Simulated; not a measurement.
Structures of equal composition on the (111) surface of fcc Pt: a pseudomorphic layer of Au in the host's stacking; a pseudomorphic layer of Au in the other hollow. The slabs share one bottom face, and each structure is named by its start. These are constructed structures in small cells; real faces may alloy, dewet or reconstruct in larger ones, and not all known structures of the face are among them. Slabs of six Pt planes (about 11 Å) with the Au layer on top of them, Fermi-Dirac smearing of 0.1 eV. Bottom of the slabs: a bare face, its two planes held. Relaxed from the named starts with such symmetry as they have, on meshes of like density; energies extrapolated to zero smearing; no spin-orbit coupling, no U. Spin-polarised runs, if any, are marked in brackets, and their order is one that fits the cell; the others ran without spin.

The numbers are results of PBE (plane waves to 420 eV, PAW), not measurements.

Order them by energy per 1x1 cell (lowest first) at the level PBE.

a pseudomorphic layer of Au in the host's stacking (0.000 eV), a pseudomorphic layer of Au in the other hollow (0.027 eV)
